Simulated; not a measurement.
# NbP with two functionals, Nb → Sb

Start from NbP (space group I4_1md, No. 109; a = 3.3471 Å, c = 11.4268 Å).

(Cell as relaxed with PBE.)

Levels (PAW): PBE (420 eV, no spin-orbit coupling); r2SCAN (500 eV, no spin-orbit coupling).

Each level relaxes its own structure.

```csv
base,PBE,r2SCAN
volume per atom,16.00 Å³,15.96 Å³
lattice parameter a,3.347 Å,3.340 Å
band gap,zero,zero
```

The change: full substitution Nb → Sb, then cell and atoms are relaxed.

| quantity | PBE | r2SCAN |
|---|---|---|
| lattice parameter a | 3.603 Å | 3.575 Å |
| c/a ratio | 3.905 | 3.977 |
| band gap | zero | zero |

PBE's lattice parameter a lies 0.028 Å above r2SCAN's (0.8 %); PBE's c/a ratio lies 0.0712 below r2SCAN's; the two agree on the band gap. Neither level is exact; r2SCAN is the comparison here, not a measurement.

Whether these cells are dynamically stable was not tested. As relaxed here, SbP is a hypothetical phase, not in the database extracts checked. The final runs are not spin-polarised. The zero or small gap of NbP can change with the level of theory.
